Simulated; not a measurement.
Checking a run of the unnamed code on CaB6 (Pm-3m, 7 atoms in the cell). The aim is a self-consistent single point with DFT, PBE, plane waves, PAW files.

Cell that was meant: a = 4.1384 Å, b = 4.1384 Å, c = 4.1384 Å, α = 90.00°, β = 90.00°, γ = 90.00°.

Part of the input:

Unnamed-code input:
```yaml
# CaB7
crystal:
  lattice:
    - [4.138440, 0.000000, 0.000000]
[...]
    - { symbol: B, position: [0.500000, 0.798320, 0.500000] }
    - { symbol: B, position: [0.500000, 0.500000, 0.201680] }
    - { symbol: B, position: [0.500000, 0.500000, 0.798320] }
    - { symbol: B, position: [0.475929, 0.820161, 0.464235] }
basis:
  ecutwfc: 420.0
kpoints:
```

Log, with long lists cut:

```
WARN dft: RAYON_NUM_THREADS=1 ignored (pool sized by the plan → 1); use --threads N
Pseudopotentials: kind: paw
   [... lines left out ...]
Symmetry: 1 space group operations
Space group: P1 (ITA 1), of the structure as read, at distance tolerance 4.1e-5 Å
k-points: 260 of 512 (time reversal used)
Initial density: superposition of atomic densities (chi_scale 0.1, normalization cell, long waves kept (reshape's long-wave potential 0.00 eV rms))
Initial wavefunctions: pseudopotential atomic-orbital guess
Eigensolver: davidson
Functional: x = pbe(κ = 0.804, μ = 0.2195149727645171), c = pbe(β = 0.06672455060314922)
SCF iter   1: F=—  HF=-2502.260667 eV  |F-HF|=—  |Δ(HF+E_count)|=         —  Δρ=3.83e-1  dr2=1.01e2  ethr=3.10e-3  ⟨swp⟩=9.3  Hψ=46802  notcnv=0  defer=166
all-band conjugate gradients solve this SCF's bands
preconditioner: auto → Kerker (q_TF=auto, 2.377 Å⁻¹)
SCF iter   2: F=—  HF=-2471.065090 eV  |F-HF|=—  |Δ(HF+E_count)|=    3.12e1  Δρ=1.56e-1  dr2=2.23e1  ethr=3.10e-3  ⟨swp⟩=4.2  Hψ=19262  notcnv=0  defer=763
   [... lines left out ...]
SCF iter   7: F=—  HF=-2463.257979 eV  |F-HF|=—  |Δ(HF+E_count)|=   1.66e-4  Δρ=2.08e-4  dr2=3.28e-5  ethr=3.88e-6  ⟨swp⟩=2.0  Hψ=8991  notcnv=0  defer=479
SCF iter   8: F=—  HF=-2463.257926 eV  |F-HF|=—  |Δ(HF+E_count)|=   5.26e-5  Δρ=6.98e-5  dr2=4.00e-6  ethr=1.06e-7  ⟨swp⟩=2.6  Hψ=8996  notcnv=0  defer=479
SCF iter   9: F=-2463.257926 eV  HF=-2463.257926 eV  |F-HF|=3.20e-10  |Δ(HF+E_count)|=   4.79e-7  Δρ=7.02e-6  dr2=7.15e-8  ethr=3.23e-10  ⟨swp⟩=12.3  Hψ=46166  notcnv=0
SCF 1 converged in 9 iterations: F = -2463.257926 eV  dr2 = 7.15e-8
Free energy (F): -2463.257926 eV
Internal energy: -2463.247633 eV  (E = F + TS)
E sigma→0 (E₀):  -2463.252779 eV
Entropy (-TS):   -0.010293 eV (-1.287 meV/atom)
Fermi energy:    10.777666 eV
--- Forces (eV/Å), atoms counted from 1 ---
  atom   1  Ca    -0.04471867     0.51654369    -0.06869693
  atom   2  B     -2.65601704    -2.29891053     0.40447350
  atom   3  B      2.66799621    -2.48519404    -0.09353653
  atom   4  B      0.12606939     0.33200339     0.18955136
  atom   5  B   1558.54572758 -1411.74897392  2315.67580344
  atom   6  B      0.34101400    -2.01262118    -2.50873363
  atom   7  B     -0.15851498    -2.31408716     2.45834398
  atom   8  B  -1558.82165842  1420.01140957 -2316.05734524
--- Stress (GPa, compression-positive) ---
      363.052495    -320.753387     520.557727
     -320.753389     300.562453    -476.472878
      520.557728    -476.472878     786.329725
  P = ⅓ Tr σ = 483.3149 GPa (4833.149 kbar)
  The stress holds the Pulay correction. Without it, at fixed plane waves, as pw.x and ABINIT print it: P = 483.1384 GPa
```

Task: Is this run sound? If not, what is wrong?

Result: The run is not sound. The fault is one atom entered twice. Two nuclei at or near one point give a huge ion-ion repulsion and overlapping cores, and the electron count is too high as well. To fix it, remove the duplicate atom. The run converged in 9 iterations without an error; against the sound input the pressure goes from 1.03 to 483.3 GPa and the largest force goes from 0.005 to 3132 eV/Å.

The sound input it was made from differs as follows (other fixes are possible):
```diff
-# CaB7
+# CaB6
-    - { symbol: B, position: [0.475929, 0.820161, 0.464235] }
```

With that input, the run converged in 6 iterations: free energy E − TS (on the zero of that run's own PAW files) -2755.2114 eV; pressure 1.03 GPa; largest force (vector length) 0.005 eV/Å (DFT, PBE, plane waves, PAW files).

On the sound input: the starting cell comes from a database of computed structures (which also holds hypothetical and non-ambient phases and stackings), without a prior relaxation at this level. The unnamed code's pressure includes its estimate of the finite-basis (Pulay) stress.
